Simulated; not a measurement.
**A computed series for PtSe2: response to strain**

The parent structure is PtSe₂ in the CdI2 type structure (space group P-3m1, No. 164; a = 3.735 Å, c = 5.204 Å; layered, stacked along the Cartesian z axis; relaxed with 0.1 eV smearing). Axes: x lies along a and z along c of the hexagonal cell.

Strains are applied to the cell and any free atomic positions relax; under biaxial strain the out-of-plane vector relaxes too.

Levels (PAW, earlier PAW set): r2SCAN+rVV10 (500 eV, spin-orbit coupling left out); HSE06 (420 eV, without spin-orbit coupling).

Band gaps by level, all at the geometries relaxed with r2SCAN+rVV10:

```tsv
case	r2SCAN+rVV10	HSE06
base	zero	–
biaxial strain −4.76 %, plane normal [001], relaxed out of plane	0.73 eV	1.08 eV
biaxial strain −2.91 %, plane normal [001], relaxed out of plane	0.41 eV	0.67 eV
```

Single points use the geometry relaxed with r2SCAN+rVV10. HSE06 was sampled on its mesh, a few special points and the semilocal edge points, so its gap is an upper bound. With Pt present, leaving out spin-orbit coupling can change the band edges. No phonon test of stability was made. All final runs are without spin polarisation. Unstrained bulk PtSe2 is a semimetal in experiment too, in line with the zero gap of the base.
